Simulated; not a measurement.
Start of a relaxation of rock-salt WN (1 1 0) on silicon (1 1 0) (film strained to the substrate, faces as cut), prepared with a machine-learned potential:

```
CELL_PARAMETERS angstrom
      7.73575     0.00000    -0.07478
      0.00000     5.47000     0.04404
      2.32010    -0.69466    24.79111
ATOMIC_POSITIONS crystal
  Si 0.59627 0.49228 0.10972
  Si 0.09664 0.48099 0.11391
  Si 0.84545 0.24144 0.11341
  Si 0.34714 0.23686 0.11384
  Si 0.86942 0.99471 0.03584
  Si 0.35038 0.97596 0.03902
  Si 0.11157 0.69034 0.03330
  Si 0.61848 0.74154 0.03062
  Si 0.05818 0.49754 0.26835
  Si 0.55732 0.49779 0.26821
  Si 0.30790 0.24803 0.26896
  Si 0.80748 0.24853 0.26787
  Si 0.32796 0.99238 0.19103
  Si 0.82657 0.99232 0.19019
  Si 0.57715 0.74135 0.18992
  Si 0.07732 0.74293 0.19080
  Si 0.51629 0.51047 0.42517
  Si 0.02234 0.50930 0.42365
  Si 0.76906 0.25890 0.42152
  Si 0.26964 0.25730 0.42616
  Si 0.78812 0.00145 0.34480
  Si 0.28841 0.00434 0.34706
  Si 0.03935 0.75359 0.34601
  Si 0.53703 0.75299 0.34646
  Si 0.99107 0.52993 0.58074
  Si 0.48819 0.50119 0.58499
  Si 0.22906 0.27916 0.59438
  Si 0.75443 0.32730 0.54964
  Si 0.25402 0.02542 0.50799
  Si 0.75286 0.98983 0.49450
  Si 0.49405 0.76000 0.50711
  Si 0.01186 0.76920 0.50209
  N  0.40976 0.54625 0.73257
  N  0.80744 0.10939 0.70874
  N  0.06585 0.70039 0.71611
  N  0.49889 0.95356 0.64720
  N  0.76208 0.54799 0.67576
  N  0.16598 0.04143 0.64607
  N  0.04731 0.79971 0.83228
  N  0.25951 0.40701 0.85594
  N  0.75919 0.20697 0.81870
  N  0.11853 0.19371 0.75266
  N  0.46501 0.05940 0.77175
  N  0.70501 0.66395 0.78451
  N  0.64675 0.08461 0.91926
  N  0.89609 0.72387 0.92717
  N  0.26788 0.33746 0.98092
  N  0.57912 0.56315 0.88768
  N  0.90676 0.20624 0.97674
  N  0.32312 0.89064 0.89670
  W  0.68725 0.22220 0.64390
  W  0.92780 0.83933 0.65601
  W  0.29803 0.69540 0.66371
  W  0.35172 0.19912 0.69843
  W  0.60343 0.81734 0.71265
  W  0.00989 0.35499 0.68256
  W  0.17795 0.53395 0.77986
  W  0.51448 0.40537 0.80802
  W  0.89876 0.93433 0.77329
  W  0.84369 0.55359 0.84986
  W  0.23912 0.05650 0.82418
  W  0.57834 0.90852 0.84328
  W  0.89215 0.05986 0.88521
  W  0.07886 0.46689 0.93405
  W  0.41738 0.24036 0.91220
  W  0.39670 0.67486 0.96007
  W  0.72350 0.44190 0.95286
  W  0.12938 0.99751 0.96061
```

Level of theory: PBE (plane waves to 420 eV, PAW). Spin–orbit coupling is left out; the runs are not spin-polarised. Its k-point mesh 4×5×1, Fermi–Dirac width 0.05 eV.

Held fixed: cell quantities a, b, gamma; free forces relaxed under 0.04 eV/Å.

Q: What does it relax into, and how much energy is released?

A: The energy falls by 5.765 eV, and the end has space group P1.

```
CELL_PARAMETERS angstrom
      7.73421     0.00206    -0.17126
      0.00231     5.46691     0.18914
      2.01386    -0.03864    25.16256
ATOMIC_POSITIONS crystal
  Si 0.57875 0.49991 0.11449
  Si 0.08072 0.48187 0.11661
  Si 0.82479 0.24830 0.11858
  Si 0.33548 0.23380 0.11246
  Si 0.83145 0.03099 0.04086
  Si 0.33152 0.93892 0.04441
  Si 0.05270 0.72957 0.03988
  Si 0.61432 0.72506 0.03185
  Si 0.05049 0.46819 0.26873
  Si 0.55082 0.46488 0.26913
  Si 0.30011 0.21845 0.26938
  Si 0.80135 0.21544 0.26763
  Si 0.31563 0.98544 0.19196
  Si 0.81402 0.97077 0.19195
  Si 0.56095 0.72913 0.19252
  Si 0.06880 0.72941 0.19184
  Si 0.51801 0.44813 0.42512
  Si 0.02742 0.43492 0.42025
  Si 0.77057 0.20218 0.41979
  Si 0.27464 0.18730 0.42244
  Si 0.78473 0.95687 0.34453
  Si 0.28786 0.95180 0.34541
  Si 0.03572 0.70728 0.34537
  Si 0.53652 0.70229 0.34638
  Si 0.97981 0.46993 0.57921
  Si 0.45814 0.48843 0.59017
  Si 0.22811 0.21429 0.57641
  Si 0.84170 0.07662 0.56785
  Si 0.25278 0.94182 0.50189
  Si 0.75869 0.91572 0.49039
  Si 0.50090 0.68528 0.50383
  Si 0.00974 0.67741 0.49511
  N  0.43010 0.57162 0.73141
  N  0.83499 0.11086 0.70867
  N  0.07907 0.69370 0.70951
  N  0.50859 0.99303 0.64420
  N  0.73553 0.59786 0.66814
  N  0.17924 0.07129 0.64193
  N  0.07369 0.78533 0.82088
  N  0.29026 0.42264 0.83959
  N  0.77298 0.26815 0.82713
  N  0.14946 0.16913 0.74920
  N  0.48492 0.11675 0.77204
  N  0.73812 0.74187 0.78475
  N  0.61459 0.12996 0.91942
  N  0.85878 0.75971 0.92731
  N  0.28635 0.38927 0.98186
  N  0.55939 0.62504 0.88652
  N  0.89376 0.22416 0.98191
  N  0.26476 0.94434 0.90443
  W  0.69158 0.24939 0.64338
  W  0.92877 0.83194 0.65356
  W  0.32492 0.74590 0.66600
  W  0.36138 0.23177 0.69630
  W  0.63529 0.85458 0.71206
  W  0.03293 0.34871 0.68193
  W  0.18723 0.53187 0.77314
  W  0.54550 0.46466 0.80509
  W  0.91856 0.03722 0.78633
  W  0.85618 0.61391 0.85345
  W  0.25671 0.04691 0.82349
  W  0.59462 0.97069 0.84074
  W  0.87347 0.11159 0.89924
  W  0.05832 0.53766 0.94883
  W  0.39035 0.29809 0.90470
  W  0.39387 0.71334 0.95508
  W  0.70481 0.47111 0.95048
  W  0.14744 0.07865 0.96964
```
